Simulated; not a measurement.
## Fe2O3, pressure series

The parent structure is Fe2O3 in the corundum structure (space group R-3c, No. 167; ferromagnetic, with iron in a low-spin state of about 0.9 μB per atom).

```
Fe2O3
1.0
    2.38682     1.37803     4.43722
   -2.38682     1.37803     4.43722
    0.00000    -2.75606     4.43722
Fe O
4 6
Direct
  0.34551   0.34551   0.34551
  0.15449   0.15449   0.15449
  0.65449   0.65449   0.65449
  0.84551   0.84551   0.84551
  0.56312   0.93688   0.25000
  0.25000   0.56312   0.93688
  0.93688   0.25000   0.56312
  0.43688   0.06312   0.75000
  0.75000   0.43688   0.06312
  0.06312   0.75000   0.43688
```

Cell and atoms are relaxed at each pressure.

Computed with DFT with PBE, PAW potentials and a 420 eV plane-wave cutoff, no SOC, earlier PAW set.

Two rows of this table had their results exchanged by mistake.

```
pressure          volume per atom (Å³)  shortest distance (Å)  band gap
----------------  --------------------  ---------------------  --------
pressure 3 GPa                    8.66                  1.887      zero
pressure 7 GPa                    8.53                  1.877      zero
pressure 15 GPa                   8.31                  1.859      zero
pressure 30 GPa                   7.97                  1.831      zero
pressure 50 GPa                   6.95                  1.745      zero
pressure 75 GPa                   7.24                  1.770      zero
pressure 100 GPa                  7.60                  1.800      zero
```

Problem. Which two?

Solution. The rows for pressure 50 GPa and pressure 100 GPa: the volume has to fall steadily with pressure, so 7.60 Å³ belongs to pressure 50 GPa and 6.95 Å³ to pressure 100 GPa.

Load acts through the strain it causes; cell and atoms are relaxed under it. No phonon test of stability was made. No other phases were tried under pressure. No Hubbard U is applied and the magnetic state is the run's own (Fe2O3 ferromagnetic); antiferromagnetic orders, some of which fit in this cell, and high-spin iron are not covered here and can change both the gap and the volumes. In its common phase, real Fe2O3 is a high-spin antiferromagnetic insulator at low temperature and ambient pressure, with a clearly larger volume than this low-spin state.
